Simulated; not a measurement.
We consider LaN (model structure, from the zincblende type, F-43m, No. 216), described by HSE06 form with 10 % exact exchange (PAW).

Numerical settings: plane-wave cutoff 460 eV, 8×8×8 k mesh, Fermi–Dirac smearing 0.01 eV, scalar-relativistic PAW data made under PBE.

Cell (relaxed with PBEsol):

```
LaN
1.0
    0.00000     2.77323     2.77323
    2.77323     0.00000     2.77323
    2.77323     2.77323     0.00000
N La
1 1
Direct
  0.75000   0.75000   0.75000
  0.00000   0.00000   0.00000
```

Problem. Predict the band gap, smallest direct gap on the k points sampled and direct gap at Γ.

Solution. 
- band gap = 1.59 eV (on the SCF k mesh)
- smallest direct gap on the k points sampled = 2.68 eV
- direct gap at Γ = 3.76 eV

Note: the cell keeps the symmetry of its start, so it can be a saddle point; cell and atoms aren't relaxed at this level (pressure 2.9 GPa).

Spin–orbit coupling is not included.

The computed numbers hold no vibrational or temperature effects.

Computing time: very roughly 2.8 core-minutes.

A model structure was made by putting elements into a prototype or built by hand; it is no filed structure, need not be a known phase, and can be a saddle point held by its symmetry.
